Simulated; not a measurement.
Base system: MgTe in the wurtzite structure (space group P6_3mc, No. 186).

```cif
data_Mg2Te2
_chemical_formula_sum 'Mg2 Te2'
_space_group_name_H-M_alt 'P 1'
_space_group_IT_number 1
_cell_length_a 4.56087
_cell_length_b 4.56087
_cell_length_c 7.41276
_cell_angle_alpha 90.000
_cell_angle_beta 90.000
_cell_angle_gamma 120.000
loop_
_space_group_symop_operation_xyz
  'x, y, z'
loop_
_atom_site_label
_atom_site_type_symbol
_atom_site_fract_x
_atom_site_fract_y
_atom_site_fract_z
_atom_site_occupancy
Mg1 Mg 0.66667 0.33333 0.00099 1
Mg2 Mg 0.33333 0.66667 0.50099 1
Te1 Te 0.66667 0.33333 0.62421 1
Te2 Te 0.33333 0.66667 0.12421 1
```

All numbers come from an electronic-structure code, PBEsol, PAW, cutoff 420 eV, without spin-orbit coupling, earlier PAW set.

Before the change:

* **Band gap**: 2.39 eV
* **Space group**: P6_3mc (No. 186)
* **Volume per atom**: 33.38 Å³
* **Gap character**: direct at Γ

One thing is altered: cell and atoms relaxed at a pressure of 30 GPa.

Q: Estimate the effect on the band gap.

A: The band gap falls by 1.75 eV (2.39 eV → 0.64 eV).

Q: What does the calculation give for the space group after the change?

A: The space group becomes P6_3/mmc (No. 194) (base: P6_3mc (No. 186)).

Q: Predict the new hole mass.

A: The hole mass amounts to 0.19 mₑ along c, 0.35 mₑ across (at Γ).

Q: What does the calculation give for the volume per atom after the change?

A: The volume per atom shrinks by 11.667 Å³ to 21.72 Å³.

Q: Estimate the effect on the gap character.

A: The gap character becomes indirect, Γ → M (base: direct at Γ).

From pressure 30 GPa on, the axis ratios lie over 15 % from the base's, so the cell there is far from its starting form. Spin-orbit coupling, missing from the scalar runs, can matter with Te. Load acts through the strain it causes; cell and atoms are relaxed under it. Effective masses come from finite differences of ±0.01 Å⁻¹. No phonon test of stability was made. Tetrahedral semiconductors of this kind turn to denser phases somewhere between about 1 and 50 GPa; those were not computed, so compressed cells here can lie past the real transition. Along this pressure series the structure jumps between pressure 9 GPa and pressure 18 GPa; cells beyond that are another form of it. k-point labels follow each cell's own Brillouin zone.
